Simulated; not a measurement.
We consider wurtzite ZnTe (metastable phase), described by PBE (PAW).

Numerical settings: plane-wave cutoff 520 eV, 12×12×6 k mesh (along the axes of the cell as run), Fermi–Dirac smearing 0.01 eV, scalar-relativistic PAW data made under PBE.

Shape and atoms are relaxed at each volume.

Pressure at four volumes; x = ln(V/29.523 Å³). One pressure is withheld.

```json
[
 {"V (Å³/atom)": "28.342", "x": "-0.0408", "P (GPa)": "?"},
 {"V (Å³/atom)": "28.933", "x": "-0.0202", "P (GPa)": "0.89"},
 {"V (Å³/atom)": "29.523", "x": "0.0000", "P (GPa)": "-0.02"},
 {"V (Å³/atom)": "30.704", "x": "0.0392", "P (GPa)": "-1.55"}
]
```

Task: Pass a parabola P(x) through the three rows shown, estimate the bulk modulus and its pressure derivative near zero pressure, and predict the withheld pressure.

Result: Slopes between the rows: (-0.02 − (0.89))/(0.0000 − (-0.0202)) = -45.05 and (-1.55 − (-0.02))/(0.0392 − (0.0000)) = -39.03 GPa. Their difference over the span 0.0594 is c = 6.02/0.0594 = 101.3 GPa, so P(x) = 0.89 + (-45.05)(x − (-0.0202)) + 101.3 (x − (-0.0202))(x − (0.0000)). At the middle row B = −dP/dx = −[-45.05 + 101.3 × 0.0202] = 43.0 GPa, and B′ = dB/dP = 2c/B = 4.7. At x = -0.0408 the parabola gives 1.90 GPa; the run gives 1.90 GPa. The Birch–Murnaghan fit to the energies at all volumes has B0 = 42.9 GPa and B′ = 4.6.

Note: the volume lies 7 % above that of the published cell.

Spin–orbit coupling is not included.
